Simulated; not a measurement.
**How the smallest direct gap on the k points sampled of antifluorite Li2S moves with the method**

No measured gap is used here.

Question: Put these levels in order of the smallest direct gap on the k points sampled that they give for antifluorite Li2S, smallest first: G0W0@PBEsol, LDA, PBE, r²SCAN.

Answer: LDA (4.02 eV), PBE (4.23 eV), r²SCAN (4.90 eV), G0W0@PBEsol (5.96 eV)

Computed values are for a static lattice.  A ± on a computed value is a rough bar: the spread of its extrapolation, a floor set from checks against published values, or a statistical error. Values are at the measured cell. Cutoffs differ between the levels. The program's density-functional and Hartree–Fock values are scalar-relativistic unless marked +SOC, with PAW data made under PBE.
